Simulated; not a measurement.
## OH on the 1x1 (101) surface of tetragonal ZrO2 (a metastable polymorph) (cut with top plane O), one in a 2x1 cell, started at the site 'hollow O-O-O-Zr-Zr over O at depth 1.8 Å'

Method: r2SCAN, at the PBE geometry and the start's symmetry (plane waves to 500 eV, PAW).

Slab: 38 atoms, 7.6 Å thick at the start under the adsorbate (thin: gaps and levels are the slab's own); k 3x3x1, smearing 0.01 eV, dipole-corrected; single point; no symmetry held, on the structure that PBE left; spin-polarised, ending with about 1.0 μB a cell; orders that need a larger cell were not tried, no spin-orbit, no U, no dispersion correction. The program's check for a lower electronic state was not made. At the end it is bonded to Zr. In PBE this state lies 0.03 eV over the lowest of the starts that converged ('over O at depth 1.5 Å').

- energy of the end state, in which the adsorbate broke or entered a bond of the host, against H2O(g) − ½ H2(g) at the same level = 1.29 eV
- change of the step from the bottom to the top vacuum level, against the clean slab = -0.026 eV
- height of the binding atom over the mean of the host atoms within 0.3 Å of the top one = 0.898 Å
- magnetic moment of the cell = 1.00 μB
- note = in the relaxation the adsorbate left its starting site by 1.7 Å
- cost = around 5 core-minutes (rough)

A negative adsorption energy means that the adsorbate is more stable on the surface than in its reference.
